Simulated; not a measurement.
## Response to strain in BeTe

Base system: BeTe in the zinc blende structure (space group F-43m, No. 216; a = 5.6043 Å). Axes: x, y, z lie along the cube axes.

Strains are applied to the cell and any free atomic positions relax; under biaxial strain the out-of-plane vector relaxes too.

The values are results of an electronic-structure code, PBEsol, PAW, cutoff 420 eV, no spin-orbit coupling, not measurements.

| biaxial strain, plane normal [111], relaxed out of plane (%) | band gap (eV) |
|---|---|
| -2.5 | 1.58 |
| -2.08 | 1.63 |
| -1.67 | ? |
| -1.25 | 1.72 |
| -0.83 | 1.76 |
| -0.42 | 1.80 |
| 0 | 1.84 |

Fit E_g = E₀ + Dε (ε in %) to the rows shown and predict the withheld row.

Least squares on the printed values gives E₀ = 1.84 eV, D = 104 meV per % of strain (largest residual 0.01 eV); this predicts 1.67 eV, and the run gives 1.68 eV, in agreement.

Spin-orbit coupling, missing from the scalar runs, can matter with Te. No phonon test of stability was made.
